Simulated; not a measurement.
Step 1 of the relaxation of N vacancy + O on the N site in beta Si3N4, charge −1: positions (Å) and forces (eV/Å). Computed with PBE, PAW (plane waves to 420 eV). 2×2×2 shifted k-points, spin-polarised from a moment of 1 μB. The relaxation began from the geometry relaxed at the charge before, with small random moves.

```
83
Lattice="7.6637 0.0000 0.0000 0.0000 13.2739 0.0000 0.0000 0.0000 8.7798" Properties=species:S:1:pos:R:3:forces:R:3 pbc="T T T"
Si     0.3237     2.6334     0.7584   -0.0555    3.9324   -0.9839
Si     1.1889     5.3316     0.7144   -2.7226   -1.5393    1.0916
Si     1.5578     8.1071     2.1930    1.2593   -0.2595    0.0469
Si     2.2320    11.7575     0.7340   -0.1359    0.3045   -0.0228
Si     2.5100     1.1602     2.2055   -0.5083    0.5633   -0.2261
Si     3.5948     3.9744     2.1871    1.1312    0.3333   -1.3848
Si     4.0082     9.3423     0.7358   -0.0387   -0.5220   -0.0577
Si     5.2157    12.1145     0.7363    0.0314    0.5290   -0.1388
Si     5.4703     1.5412     2.1930    0.3507    0.8764   -1.1940
Si     6.1710     5.1200     0.7155    2.8962   -1.3014    0.0791
Si     6.2573     7.8755     2.2834    0.2570   -0.5395   -1.2766
Si     7.4505    10.6061     2.1946    0.3134   -0.6566   -0.1343
N      0.0264     8.8516     2.1884   -1.5743    0.9123    0.1433
N      1.0733     2.1557     2.2171    1.0371   -1.4338    1.4038
N      1.3807    11.2995     2.1956    0.1121    0.1810    0.0643
N      1.3240     6.4221     2.1920    0.3899   -0.5123    0.6826
N      2.4587     0.2142     0.7291    0.0564   -0.5040    0.1928
N      2.4330     8.5903     0.7356    0.1441    0.2025    0.2336
N      2.7294     4.4755     0.7410    2.7403   -0.6653   -0.2778
N      3.8699     2.2392     2.1907    0.0623   -0.2625    0.1861
N      3.8230    11.0621     0.7319    0.1191    0.0422    0.0563
N      4.8250     8.8255     2.1968   -0.0108    0.3153    0.2920
N      5.2824     4.6824     2.1533   -2.1575   -0.4718    0.7577
N      5.2616    13.0857     2.1917   -0.0466   -0.7912    0.3215
O      6.1289     6.9479     0.7304   -0.6776    2.4763    0.2234
N      6.3764     2.0314     0.7294   -2.5423   -1.9506    0.2258
N      6.6290    11.0800     0.7326   -0.1828    0.2189    0.1954
Si     0.2364     2.6691     3.6658    0.2960    0.3287   -0.8368
Si     1.3927     5.4631     3.6882    0.1664    0.1101   -1.6843
Si     1.5816     8.1439     5.1271    0.2263   -0.1879   -0.0527
Si     2.2259    11.7504     3.6685    0.1334    0.1477   -0.1722
Si     2.4726     1.1705     5.1190   -0.0675    0.1888    0.1475
Si     3.6462     3.9516     5.1255   -0.0348    0.4395    0.0152
Si     4.0061     9.3292     3.6654   -0.2307   -0.2532    0.1397
Si     5.2218    12.1122     3.6547   -0.2231    0.2819    0.0421
Si     5.4574     1.5316     5.1255   -0.0501    0.3293    0.1343
Si     6.0540     5.0874     3.6342    1.1595    0.1968   -0.3712
Si     6.2534     7.8080     5.1205   -0.0228   -0.2379    0.5742
Si     7.4421    10.5832     5.1202    0.2017   -0.2464    0.2235
N      0.0421     4.3961     3.5741   -1.0410    0.1936    0.5462
N     -0.0187     8.8459     5.1252    0.0629    0.3165    0.0763
N      1.0626     2.2044     5.1243    0.0222   -0.3463   -0.0184
N      1.3778    11.3001     5.1238   -0.2423   -0.0744    0.0076
N      1.3906     6.4063     5.1282   -0.0716    0.3713    0.6835
N      2.4514     0.2043     3.6628    0.1287   -0.3655    0.2977
N      2.4305     8.5784     3.6539    0.0406    0.3324    0.1983
N      2.8486     4.4770     3.6575   -0.4245    0.1854    0.7310
N      3.8531     2.2320     5.1243    0.1647   -0.4879   -0.0426
N      3.8254    11.0589     3.6541    0.0323    0.0162    0.0494
N      4.8307     8.8152     5.1289    0.0953    0.2021   -0.2197
N      5.2588     4.6593     5.1278   -0.4310   -0.2334   -0.2550
N      5.2595    13.0685     5.1273    0.0095   -0.2599   -0.1954
N      6.2344     6.8692     3.6797   -0.1320   -0.6512   -0.2625
N      6.3031     1.9761     3.6683   -0.0855   -0.1838    0.1588
N      6.6310    11.0761     3.6535   -0.0648    0.0842    0.1230
Si     0.2310     2.6724     6.5877    0.4748   -0.0601    0.8418
Si     1.3787     5.4581     6.6218    0.1914   -0.5132   -0.4893
Si     1.5771     8.1064     8.0873    0.0178   -0.4549   -0.7406
Si     2.2216    11.7525     6.5863    0.2799    0.2676   -0.0618
Si     2.5093     1.1582     8.0404   -0.4075    0.9873    0.1135
Si     3.6318     3.9987     8.0593    0.1361   -0.3678    1.3497
Si     4.0118     9.3290     6.5754   -0.3316   -0.1803    0.2142
Si     5.2142    12.1165     6.5888   -0.0525    0.0429    0.2440
Si     5.4727     1.5448     8.0567    0.3139    0.6365    1.0802
Si     6.0466     5.1019     6.6134    1.3249   -0.3844   -0.2360
Si     6.2287     7.8490     7.9863    0.6983   -0.0714    1.1046
Si     7.4481    10.5998     8.0578    0.2988   -0.3819   -0.1051
N      0.0159     4.3794     6.6278   -0.5941    0.8394   -0.1661
N     -0.0064     8.8641     8.1013   -0.4558   -0.3531   -0.4011
N      1.0772     2.1561     8.0270    0.6228   -1.1215   -0.6329
N      1.3829    11.3093     8.0492   -0.1708   -0.0395    0.1178
N      1.2996     6.3656     8.0669    0.7132    1.9233   -0.4991
N      2.4561     0.2124     6.5825    0.1021   -0.6465   -0.4294
N      2.4303     8.5836     6.5911   -0.1229    0.1000    0.2929
N      2.8417     4.4744     6.5900   -0.4121    0.2381   -0.4421
N      3.8803     2.2390     8.0594   -0.1552    0.0146   -0.1385
N      3.8214    11.0536     6.5903    0.0314    0.1994   -0.0529
N      4.8271     8.8327     8.0542   -0.2777    0.2960   -0.3446
N      5.2616     4.6930     8.0543   -1.8774   -0.4523    0.1731
N      5.2592    13.0840     8.0577   -0.0376   -0.7412   -0.2943
N      6.2042     6.8351     6.5933    0.1671    0.7791   -0.4425
N      6.3024     1.9834     6.5867   -0.2172   -0.3404   -0.3893
N      6.6333    11.0786     6.5937   -0.1253    0.1094   -0.2029
```

The cell's energy here lies 2.96 eV above the relaxed end, reached after 13 steps.
